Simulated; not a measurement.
Consider this model of amorphous silicon nitride (Si36N48).

```
N4Si3
1.0
    9.89303     0.00000     0.00000
    0.00000     9.89303     0.00000
    0.00000     0.00000     9.89303
Si N
36 48
Direct
  0.47904   0.95818   0.31820
  0.11366   0.07529   0.07223
  0.92489   0.85844   0.88774
  0.89084   0.78397   0.17637
  0.88698   0.27208   0.04097
  0.85398   0.76235   0.62260
  0.65626   0.30127   0.64537
  0.70065   0.02406   0.52449
  0.13768   0.91730   0.32513
  0.45806   0.01481   0.04050
  0.21431   0.92403   0.90418
  0.94984   0.55157   0.95388
  0.13513   0.14678   0.51111
  0.59263   0.87343   0.87928
  0.68745   0.35324   0.92956
  0.70581   0.08376   0.83643
  0.44371   0.19523   0.47222
  0.15870   0.37945   0.42174
  0.13305   0.87700   0.63429
  0.87630   0.51848   0.65712
  0.39280   0.69874   0.01402
  0.29892   0.58157   0.57045
  0.45935   0.41933   0.11085
  0.87823   0.06847   0.26926
  0.69348   0.73044   0.38745
  0.34711   0.79794   0.73606
  0.59150   0.64698   0.65932
  0.52713   0.47493   0.41833
  0.91212   0.24050   0.53305
  0.19642   0.53453   0.17531
  0.62445   0.23277   0.18755
  0.38429   0.72370   0.31380
  0.18232   0.36187   0.00059
  0.42605   0.45164   0.82243
  0.12206   0.37253   0.72286
  0.97908   0.63453   0.36528
  0.80951   0.92846   0.20404
  0.28034   0.22318   0.44336
  0.05089   0.95987   0.95334
  0.11140   0.97562   0.49220
  0.42948   0.56137   0.68805
  0.82476   0.43801   0.00713
  0.62876   0.59916   0.48983
  0.06246   0.04931   0.23502
  0.52946   0.04663   0.46284
  0.76243   0.91790   0.85872
  0.31401   0.88922   0.31906
  0.04635   0.77497   0.28153
  0.18770   0.45045   0.57945
  0.93866   0.63191   0.53437
  0.80959   0.36842   0.59398
  0.37519   0.57221   0.41270
  0.80284   0.21046   0.18629
  0.25308   0.95474   0.73722
  0.59119   0.38015   0.78691
  0.09863   0.51322   0.03417
  0.05984   0.23784   0.02745
  0.05385   0.21664   0.65843
  0.24536   0.74160   0.60246
  0.50534   0.83358   0.02642
  0.82940   0.10902   0.44299
  0.54578   0.79518   0.31842
  0.97986   0.83848   0.71683
  0.53325   0.32917   0.52318
  0.26200   0.36686   0.84006
  0.31935   0.65945   0.16693
  0.56295   0.29835   0.03800
  0.46039   0.53870   0.97447
  0.81960   0.65924   0.28432
  0.99350   0.48595   0.78467
  0.91185   0.72119   0.00017
  0.10527   0.51427   0.32233
  0.28990   0.38227   0.13932
  0.03401   0.26268   0.41142
  0.55020   0.39323   0.26486
  0.51794   0.08117   0.19564
  0.79189   0.21250   0.90544
  0.68790   0.12755   0.66686
  0.52555   0.79698   0.73348
  0.74337   0.85074   0.51841
  0.75947   0.63915   0.72110
  0.28232   0.03147   0.02753
  0.27986   0.75831   0.89582
  0.54530   0.04587   0.89392
```

Methods: PBE, scalar-relativistic without spin-orbit coupling; r2SCAN, scalar-relativistic without spin-orbit coupling. Neutral PBE cell, which sets geometry, pressure and energy: sampling: a 2×2×2 Γ-centred mesh; Fermi-Dirac width 0.02 eV; no spin polarisation.

A CHGNet melt-quench gave the starting glass, which DFT then relaxed. N atoms were pushed apart under 1.9 Å during the dynamics, to hinder bonds among them. The hot cell started wider than the set density and was brought back towards it in steps. It is the lowest in DFT energy of 2 quenches. It is a model cell: composition and starting density were chosen by hand, and all elements were melted together. No dispersion term was used. Its density started from a set value of 2.89 and ended at 2.89 g/cm³. The quench (nominally 300 K/ps over its main leg) was far faster than any real one, so the model tends to hold more defects than a real film. Values belong to this one cell and scatter from quench to quench. The volume was held where the preparation left it.

Task: Give the pressure, the energy against reference phases and the spacing of the highest filled and lowest empty levels.

Result: 
```yaml
Pressure on a 2×2×2 Γ-centred mesh: -0.64 GPa
Largest force and stress component on that mesh (the relaxation ran on the zone centre alone): 0.09 eV/Å and 5.1 GPa
Energy relative to beta Si3N4 (lowest mix at this level among the phases computed, not always the ambient ones): 0.291 eV/atom
Level gap on a 2×2×2 Γ-centred mesh (PBE): 2.45 eV
Level gap at the zone centre (PBE): 2.47 eV
Level gap at the zone centre (r2SCAN): 2.90 eV
Distance between the nearest levels spread over more than a fifth of the atoms or a third of the atoms of their main element (six at least) (PBE, zone centre): 2.95 eV
```

Task: At PBE and the zone centre, how localised are the states just below and above the Fermi level (participation number: the atoms over which a state spreads)?

Result: The highest filled state is spread over 3.0 atoms' worth, largest on N37, with weights by element (charge in smoothed Voronoi cells) N 0.89, Si 0.11. The lowest empty state is spread over 23.3 atoms' worth, largest on Si31, with weights by element (charge in smoothed Voronoi cells) Si 0.51, N 0.49.

At PBE the levels at the filled edge of the gap are localised (band-tail or defect states), and the nearest spread-out levels lie 3.0 eV apart at the zone centre.

Neighbours within Si-Si 2.60 Å, Si-N 2.08 Å, N-N 1.70 Å count as bonded. Two cations that share two anions don't count as bonded, nor two that share one unless they lie closer than Si-Si 2.38 Å.

A PBE run started with 1 μB on atoms that lack a bond or may hold spare charge lost its moments; other starts weren't tried.
